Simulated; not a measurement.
Start from Mg₂Sn (space group Fm-3m, No. 225; a = 6.747 Å; relaxed with 0.1 eV smearing).

All numbers come from PBEsol (plane waves to 420 eV, PAW, no spin-orbit coupling).

For the base:

- Pressure: 0.0 GPa
- Band gap: zero

The change: an isotropic linear strain of −2.50 %, atoms relaxed at fixed cell.

Q: What happens to the energy relative to the base?

A: The energy increases by 21 meV/atom.

Q: Estimate the effect on the pressure.

A: The pressure goes from zero to 3.9 GPa.

Q: How does this affect the band gap?

A: It stays practically zero: the compressed cell has an indirect gap of only about 0.005 eV.

No phonon test of stability was made.

The program is a first-principles code.
